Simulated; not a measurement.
## Cu with two functionals, x(Ag) = 0.25, 4 atoms, C2/m

The parent structure is Cu in the fcc (Cu type) structure (space group Fm-3m, No. 225; a = 3.630 Å).

(Cell as relaxed with PBE.)

Levels (PAW): PBE (420 eV, spin-orbit coupling left out); r2SCAN (500 eV, no spin-orbit coupling).

Each level relaxes its own structure.

| base | PBE | r2SCAN |
|---|---|---|
| volume per atom | 11.96 Å³ | 11.44 Å³ |
| lattice parameter a | 6.859 bohr | 6.759 bohr |
| band gap | zero | zero |

Modification: Ag replaces 25.0 % of the Cu, ordered in a cell of 4 atoms (starting symmetry C2/m) and fully relaxed.

| quantity | PBE | r2SCAN |
|---|---|---|
| mixing energy (to 0.01 eV only: unlike meshes or grids) | +0.09 eV/atom | +0.11 eV/atom |
| band gap | zero | zero |
| shortest interatomic distance | 4.864 bohr | 4.793 bohr |

PBE's mixing energy lies 0.02 eV/atom below r2SCAN's; PBE's shortest interatomic distance lies 0.0716 bohr above r2SCAN's (1.5 %); the two agree on the band gap. Neither level is exact; r2SCAN is the comparison here, not a measurement.

Each cell is one ordered arrangement of few atoms, which overstates ordering effects compared with a random alloy. Stability against distortions was not tested. All final runs are without spin polarisation.
